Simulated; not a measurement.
## InAs under a change: x(P) = 0.75, 8 atoms, P-43m

Take InAs in the zinc blende structure (space group F-43m, No. 216; a = 6.186 Å) as the base.

The other end (x = 1) is InP in the zinc blende structure (space group F-43m, No. 216): 26.46 Å³/atom, gap 0.44 eV.

One thing is altered: P replaces 75.0 % of the As, ordered in a cell of 8 atoms (starting symmetry P-43m) and fully relaxed.

Calculations: unnamed code, PBE, PAW, cutoff 420 eV, scalar-relativistic without spin-orbit coupling. k-mesh 6×6×6 (Γ-centred); smearing 0.05 eV (Fermi–Dirac), for the changed cell.

The volume per atom decreases by 2.39 Å³, from 29.59 Å³ to 27.20 Å³ and the shortest interatomic distance decreases by 8.8 pm (267.9 pm → 259.1 pm). The band gap becomes 0.18 eV (base: zero) and the gap character (in this cell's own zone, which can be folded) is direct at Γ. The mixing energy comes out as 0.00 eV/atom (to 0.01 eV only: unlike meshes or grids) and the deviation of the volume from the linear (Vegard-type) interpolation is -0.1 %. The mean first-shell distances is As–In 2.647 Å (end compound 2.679 Å), P–In 2.591 Å (end compound 2.581 Å).

Final structure:

```xyz
8
Lattice="6.0150 0.0000 0.0000 0.0000 6.0150 0.0000 0.0000 0.0000 6.0150" Properties=species:S:1:pos:R:3 pbc="T T T"
P      3.0075     0.0000     3.0075
As     0.0000     0.0000     0.0000
P      3.0075     3.0075     0.0000
P      0.0000     3.0075     3.0075
In     4.4865     1.5285     4.4865
In     1.5285     1.5285     1.5285
In     4.4865     4.4865     1.5285
In     1.5285     4.4865     4.4865
```

These are small ordered cells, not random alloys; other orderings at the same x differ. Stability against distortions was not tested. All final runs are without spin polarisation. A zero or small gap of In4AsP3 and InAs can be the functional's error rather than a property of the material. k-point labels follow each cell's own Brillouin zone.
